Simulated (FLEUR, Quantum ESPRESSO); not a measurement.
A Quantum ESPRESSO input for a self-consistent single point of LaF₃ (P1, 8 atoms in the cell) (DFT, PBEsol, plane waves, GBRV 1.5 ultrasoft (PBESOL) pseudopotentials):

```fortran
&CONTROL
   calculation = 'scf'
   prefix = 'run'
   outdir = './work'
   pseudo_dir = './'
   tprnfor = .true.
   tstress = .true.
/
&SYSTEM
   ibrav = 0
   nat = 8
   ntyp = 2
   ecutwfc = 40
   ecutrho = 200
   occupations = 'smearing'
   smearing = 'fermi-dirac'
   degauss = 0.0036749
/
&ELECTRONS
   conv_thr = 1.0d-9
   mixing_beta = 0.4
/
ATOMIC_SPECIES
La   138.9055  la_pbesol_v1.uspp.F.UPF
F     18.9984  f_pbesol_v1.4.uspp.F.UPF
CELL_PARAMETERS {angstrom}
   4.1498600000     0.0000000000     0.0000000000
  -2.0749300000     3.5938840000     0.0000000000
   0.0000000000     0.0000000000     7.3265000000
ATOMIC_POSITIONS {crystal}
La    0.6750220000    0.3386720000    0.7489790000
La    0.3255590000    0.6604940000    0.2527380000
F     0.3394780000    0.6658850000    0.9216090000
F     0.6689190000    0.3438330000    0.0817270000
F     0.6640100000    0.3406840000    0.4192320000
F     0.3348350000    0.6638910000    0.5767740000
F    -0.0003860000    0.0005190000    0.2488230000
F    -0.0074360000   -0.0139780000    0.7501180000
K_POINTS {automatic}
4 4 2  0 0 0
```

Task: Give the FLEUR input for the same structure, mesh, smearing and functional.

Result: One input that does it (others would too):

Input of the input generator:

```
LaF3 crystal
&input film=f /
4.1498598948 0.0000000244 0.0000000000
-2.0749299686 3.5938840789 0.0000000000
0.0000000000 0.0000000000 7.3265000000
1.8897261246
1.0 1.0 1.0

8
57 0.6750220000 0.3386720000 0.7489790000
57 0.3255590000 0.6604940000 0.2527380000
9 0.3394780000 0.6658850000 0.9216090000
9 0.6689190000 0.3438330000 0.0817270000
9 0.6640100000 0.3406840000 0.4192320000
9 0.3348350000 0.6638910000 0.5767740000
9 -0.0003860000 0.0005190000 0.2488230000
9 -0.0074360000 -0.0139780000 0.7501180000

&comp jspins=1 /
&exco xctyp='PBEs' /
&kpt div1=4 div2=4 div3=2 gamma=t /
&end /
```

```xml
<?xml version="1.0" encoding="UTF-8" standalone="no"?>
<fleurInput fleurInputVersion="0.39">
   <comment>
      LaF3 crystal                                                                                        
   </comment>
   <calculationSetup>
      <cutoffs Kmax="4.1" Gmax="12.3" GmaxXC="12.3" numbands="0"/>
      <scfLoop itmax="80" minDistance="0.00001" maxIterBroyd="15" imix="Anderson" alpha="0.05" precondParam="0.0" spinf="2.0"/>
      <coreElectrons ctail="T" frcor="F" kcrel="0" coretail_lmax="0"/>
      <xcFunctional name="PBEs" relativisticCorrections="F"/>
      <magnetism jspins="1"/>
      <soc l_soc="F" theta="0.0" phi="0.0" spav="F"/>
      <expertModes spex="0" secvar="F"/>
      <geometryOptimization l_f="T" forcealpha="1.0" forcemix="BFGS" epsdisp="0.00001" epsforce="0.00001"/>
      <ldaU l_linMix="F" mixParam="0.05" spinf="1.0"/>
   </calculationSetup>
   <cell>
      <bzIntegration valenceElectrons="64.0" mode="hist" fermiSmearingEnergy="0.00183747">
         <kPointListSelection listName="default-1"/>
         <!-- k-points included here -->
         <xi:include xmlns:xi="http://www.w3.org/2001/XInclude" href="kpts.xml"> </xi:include>
      </bzIntegration>
      <!-- symmetry operations included here -->
      <xi:include xmlns:xi="http://www.w3.org/2001/XInclude" href="sym.xml"> </xi:include>
      <bulkLattice scale="1.0">
         <bravaisMatrix>
            <row-1>    7.8420986566333664     0.0000000461093174     0.0000000000000000</row-1>
            <row-2>   -3.9210493683788772     6.7914566326813368     0.0000000000000000</row-2>
            <row-3>    0.0000000000000000     0.0000000000000000    13.8450784518818999</row-3>
         </bravaisMatrix>
      </bulkLattice>
   </cell>
   <atomSpecies>
      <species name="Lanthanum (La)" element="La" atomicNumber="57">
         <mtSphere radius="2.63" gridPoints="905" logIncrement="0.015"/>
         <atomicCutoffs lmax="10" lnonsphr="8"/>
         <electronConfig flipSpins="F">
            <coreConfig>(1s1/2) (2s1/2) (2p1/2) (2p3/2) (3s1/2) (3p1/2) (3p3/2) (4s1/2) (3d3/2) (3d5/2) (4p1/2) (4p3/2) (4d3/2) (4d5/2)</coreConfig>
            <valenceConfig>(5s1/2) (5p1/2) (5p3/2) (6s1/2) (5d3/2) (5d5/2)</valenceConfig>
            <stateOccupation state="(5d3/2)" spinUp="0.2" spinDown="0.2"/>
            <stateOccupation state="(5d5/2)" spinUp="0.3" spinDown="0.3"/>
         </electronConfig>
         <energyParameters s="6" p="6" d="5" f="4"/>
         <lo type="SCLO" l="0" n="5" eDeriv="0"/>
         <lo type="SCLO" l="1" n="5" eDeriv="0"/>
      </species>
      <species name="Fluorine (F)" element="F" atomicNumber="9">
         <mtSphere radius="1.48" gridPoints="513" logIncrement="0.021"/>
         <atomicCutoffs lmax="6" lnonsphr="4"/>
         <electronConfig flipSpins="F">
            <coreConfig>(1s1/2)</coreConfig>
            <valenceConfig>(2s1/2) (2p1/2) (2p3/2)</valenceConfig>
            <stateOccupation state="(2p1/2)" spinUp="0.8333333333333" spinDown="0.8333333333333"/>
            <stateOccupation state="(2p3/2)" spinUp="1.6666666666667" spinDown="1.6666666666667"/>
         </electronConfig>
         <energyParameters s="2" p="2" d="3" f="4"/>
      </species>
   </atomSpecies>
   <atomGroups>
      <atomGroup species="Lanthanum (La)">
         <relPos label="                   1">-.3249780000 .3386720000 -.2510210000</relPos>
         <force calculate="T" relaxXYZ="TTT"/>
      </atomGroup>
      <atomGroup species="Lanthanum (La)">
         <relPos label="                   2">.3255590000 -.3395060000 .2527380000</relPos>
         <force calculate="T" relaxXYZ="TTT"/>
      </atomGroup>
      <atomGroup species="Fluorine (F)">
         <relPos label="                   3">.3394780000 -.3341150000 -.0783910000</relPos>
         <force calculate="T" relaxXYZ="TTT"/>
      </atomGroup>
      <atomGroup species="Fluorine (F)">
         <relPos label="                   4">-.3310810000 .3438330000 .0817270000</relPos>
         <force calculate="T" relaxXYZ="TTT"/>
      </atomGroup>
      <atomGroup species="Fluorine (F)">
         <relPos label="                   5">-.3359900000 .3406840000 .4192320000</relPos>
         <force calculate="T" relaxXYZ="TTT"/>
      </atomGroup>
      <atomGroup species="Fluorine (F)">
         <relPos label="                   6">.3348350000 -.3361090000 -.4232260000</relPos>
         <force calculate="T" relaxXYZ="TTT"/>
      </atomGroup>
      <atomGroup species="Fluorine (F)">
         <relPos label="                   7">-.0003860000 .0005190000 .2488230000</relPos>
         <force calculate="T" relaxXYZ="TTT"/>
      </atomGroup>
      <atomGroup species="Fluorine (F)">
         <relPos label="                   8">-.0074360000 -.0139780000 -.2498820000</relPos>
         <force calculate="T" relaxXYZ="TTT"/>
      </atomGroup>
   </atomGroups>
   <output dos="F" band="F" slice="F">
      <checks vchk="F" cdinf="F"/>
      <bandDOS minEnergy="-.5*Htr" maxEnergy="0.5*Htr" sigma="0.015" storeEVData="T"/>
      <vacuumDOS vacdos="F" integ="F" star="F" nstars="0" locx1="0.0" locy1="0.0" locx2="0.0" locy2="0.0" nstm="0" tworkf="0.0"/>
      <unfoldingBand unfoldBand="F" supercellX="1" supercellY="1" supercellZ="1"/>
      <plotting iplot="0" polar="F">
         <plot TwoD="T" vec1="  1.0  0.0  0.0" vec2="  0.0  1.0  0.0" vec3="  0.0  0.0  1.0" zero="  0.0  0.0  0.0" file="plot"/>
      </plotting>
      <chargeDensitySlicing numkpt="0" minEigenval="0.0" maxEigenval="0.0" nnne="0" pallst="F"/>
      <specialOutput eonly="F"/>
      <magneticCircularDichroism mcd="F" energyLo="-10.0" energyUp="0.0"/>
   </output>
  <!-- We include the file relax.xml here to enable relaxations (see documentation) -->
  <xi:include xmlns:xi="http://www.w3.org/2001/XInclude" href="relax.xml"> <xi:fallback/> </xi:include>
</fleurInput>
```

Basis, cutoffs, solver keys and any potentials are the target program's own. This input uses DFT, PBEsol, all-electron FLAPW (FLEUR), scalar-relativistic valence.

The starting cell comes from a database of computed structures (which also holds hypothetical and non-ambient phases and stackings), without a prior relaxation at this level. Its atoms were displaced at random from the sites of space group no. 194.
